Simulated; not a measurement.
Starting structure for O on the unreconstructed (001) (indexed on the two-atom tetragonal cell) surface of TiAl (top plane Al), one in a 1x1 cell, started at the site 'hollow Al-Al-Al-Al over Ti at depth 1.9 Å'.

```yaml
crystal:
  lattice:
    - [2.82550, 0.00000, 0.00000]
    - [0.00000, 2.82550, 0.00000]
    - [0.00000, 0.00000, 27.50000]
  atoms:
    - { symbol: Al, position: [0.00000, 0.00000, 0.35580] }
    - { symbol: Ti, position: [0.50000, 0.50000, 0.42511] }
    - { symbol: Al, position: [0.00000, 0.00000, 0.50000] }
    - { symbol: Ti, position: [0.50000, 0.50000, 0.57489] }
    - { symbol: Al, position: [0.00000, 0.00000, 0.64420] }
    - { symbol: O, position: [0.50000, 0.50000, 0.67256] }
```

Calculation: PBE (plane waves to 420 eV, PAW).

Set-up: 6 atoms, 7.9 Å thick at the start under the adsorbate (thin: gaps and levels are the slab's own); mesh 10x10x1; 0.1 eV smearing; dipole correction on; 2 atoms held, the rest relaxed; start symmetry kept, larger cells not searched; no spin, no spin-orbit, no U, no dispersion correction.

Q: Where do the atoms end up after relaxation, and how much energy is released?

A: the energy falls by 0.29 eV. Largest moves (Å, atoms counted from 1):

| atom | Δx | Δy | Δz |
|---|---|---|---|
| Al5 | 0.00 | 0.00 | 0.19 |
| Ti4 | 0.00 | 0.00 | -0.06 |
| O6 | 0.00 | 0.00 | -0.03 |

Path of the relaxation:

```csv
step,E − E_final (eV),largest force component (eV/Å)
1,0.285,2.554
2,0.008,0.351
3,0.000,0.026
4,0.000,0.025
```
